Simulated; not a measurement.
Cubic perovskite KZnF3 was calculated with LDA (plane waves, PAW).

Settings: plane-wave cutoff 520 eV, 6×6×6 k mesh, scalar-relativistic PAW data made under PBE.

Computed at the level's own relaxed cell.

Elastic tensor (GPa, Voigt notation, ions relaxed):

```
  163.9    61.5    61.5     0.0     0.0     0.0
   61.5   163.9    61.5     0.0     0.0     0.0
   61.5    61.5   163.9     0.0     0.0     0.0
    0.0     0.0     0.0    35.1     0.0     0.0
    0.0     0.0     0.0     0.0    35.1     0.0
    0.0     0.0     0.0     0.0     0.0    35.1
```

Worked from these constants: the tetragonal shear constant is C′ = (C11 − C12)/2 = 51.2 GPa against C44 = 35.1 GPa, so the C44 shear is the softer. The Zener ratio C44/C′ is 0.69 (1 for an isotropic solid), and the Cauchy pressure C12 − C44 is 26.4 GPa. With C11 + 2C12 = 286.9 GPa all three Born conditions hold; they don't test modes at the zone boundary.

Measured, for comparison: elastic constant C11 134 ± 1 GPa, elastic constant C12 52.7 ± 0.5 GPa, elastic constant C44 38.1 GPa (temperature not stated, not corrected to a static lattice; as tabulated in Vaitheeswaran et al. (2016), arXiv:1609.00541). Computed less measured: elastic constant C11 +22 %, elastic constant C12 +17 %, elastic constant C44 -8 %.

Note: the relaxation could not lower the start's symmetry, so the cell can be a saddle point above a distorted one.

Computed values are for the static lattice.
